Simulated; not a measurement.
Antifluorite K2S, treated with r²SCAN (PAW).

Run with plane-wave cutoff 600 eV, 10×10×10 k mesh, finite displacements, scalar-relativistic PAW data made under PBE.

The cell has the measured lattice parameters. Conventional cell: a = 7.3910 Å, b = 7.3910 Å, c = 7.3910 Å, α = 90.00°, β = 90.00°, γ = 90.00°.

```
CELL_PARAMETERS angstrom
      0.00000     3.69550     3.69550
      3.69550     0.00000     3.69550
      3.69550     3.69550     0.00000
ATOMIC_POSITIONS crystal
  K  0.25000 0.25000 0.25000
  K  0.75000 0.75000 0.75000
  S  0.00000 0.00000 0.00000
```

Harmonic phonon frequencies (cm⁻¹; i marks an imaginary mode; at Γ without the LO shift):

```json
[
 {"q point": "Γ", "frequencies": "0 0 0 128 128 128 171 171 171"},
 {"q point": "X", "frequencies": "79 87 87 108 108 163 172 172 191"},
 {"q point": "L", "frequencies": "68 68 115 115 125 137 169 169 192"}
]
```

No imaginary mode appears at these points.

Note: the cell isn't this level's own, so it is under some stress, which shifts stiffness and frequencies.

The program is an electronic-structure code.
